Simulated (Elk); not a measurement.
# Elk on LuAu2 (I4/mmm, 3 atoms in the cell)

The first run did not converge. Several remedies were tried. Method: DFT, PBEsol, all-electron FP-LAPW, Elk's shipped species files, default APW+lo basis.

The input file:

```
tasks
  0

xctype
  22

rmtscf
  0.93

stype
  0

swidth
  0.00734986

maxscl
  100

scale
  9.715796735

avec
   -0.3544711015    0.3544711015    0.8652747982
    0.3544711015   -0.3544711015    0.8652747982
    0.3544711015    0.3544711015   -0.8652747982

atoms
  2
  'Lu.in'
  1
  0.0000000000  0.0000000000  0.0000000000    0.0 0.0 0.0
  'Au.in'
  2
  0.6639400000  0.6639400000  0.0000000000    0.0 0.0 0.0
  0.3360600000  0.3360600000  0.0000000000    0.0 0.0 0.0

ngridk
  10 10 10
```

Log, with long lists cut:

```
│ Self-consistent loop started │
│ Loop number : 1 │
 total energy                :     -52625.7722856
│ Loop number : 2 │
 total energy                :     -52627.7481629
RMS change in Kohn-Sham potential (target) :   0.3510349533     (  0.1000000000E-05)
Absolute change in total energy (target)   :    1.975877313     (  0.1000000000E-03)
│ Loop number : 3 │
 total energy                :     -52638.5371466
RMS change in Kohn-Sham potential (target) :   0.2796831933     (  0.1000000000E-05)
Absolute change in total energy (target)   :    11.28295299     (  0.1000000000E-03)
│ Loop number : 4 │
 total energy                :     -52643.7601245
RMS change in Kohn-Sham potential (target) :   0.2237175751     (  0.1000000000E-05)
   [... lines left out ...]
│ Loop number : 97 │
 total energy                :     -52657.6552884
RMS change in Kohn-Sham potential (target) :   0.3930538166E-01 (  0.1000000000E-05)
Absolute change in total energy (target)   :    6.744029195     (  0.1000000000E-03)
│ Loop number : 98 │
 total energy                :     -52663.6994748
RMS change in Kohn-Sham potential (target) :   0.1210577722E-01 (  0.1000000000E-05)
Absolute change in total energy (target)   :    4.358179106     (  0.1000000000E-03)
│ Loop number : 99 │
 total energy                :     -52662.6880186
RMS change in Kohn-Sham potential (target) :   0.3837701330E-02 (  0.1000000000E-05)
Absolute change in total energy (target)   :   0.7808859130E-01 (  0.1000000000E-03)
│ Loop number : 100 │
Reached self-consistent loops maximum

Energies :
 Fermi                       :     0.309537406990
 total energy                :     -52648.4392364

Density of states at Fermi energy :    23.37941130
 (states/Hartree/unit cell)

Estimated indirect band gap :   0.2805560297E-02
 from k-point     62 to k-point     34
Estimated direct band gap   :   0.2324134832E-01
 at k-point     36

Charges :
 core                        :    142.0000000
 valence                     :    87.00000000
 interstitial                :    4.564760431
 muffin-tins (core leakage)
  species :    1 (Lu)
   atom    1                 :    68.90662317     (  0.2772912019E-05)
  species :    2 (Au)
   atom    1                 :    77.76430820     (  0.2808963876E-03)
   atom    2                 :    77.76430820     (  0.2808963876E-03)
 total in muffin-tins        :    224.4352396
 total calculated charge     :    228.9870314
 total charge                :    229.0000000
 error                       :   0.1296855228E-01

│ Self-consistent loop stopped │
```

Which changes of the settings fix it?

One answer among several that fit: Convergence came with: rmtscf: 0.93 → 0.88; autolinengy: default → true. The two converged runs differ by 147.1 meV/atom, but their sphere radii and linearisation energies differ, and so does the basis. The difference is therefore no sign of two electronic states.

```csv
change,ending,iterations,energy (eV/atom),net moment (μB/atom)
mixsdb: default → 20,not converged,100,–,–
mixsdb: default → 8,not converged,100,–,–
rmtscf: 0.93 → 0.88,converged,18,-477670.8390,–
autolinengy: default → true,converged,17,-477670.9861,–
```

The starting cell comes from a database of computed structures (which also holds hypothetical and non-ambient phases and stackings), without a prior relaxation at this level. Spin-orbit coupling is off.
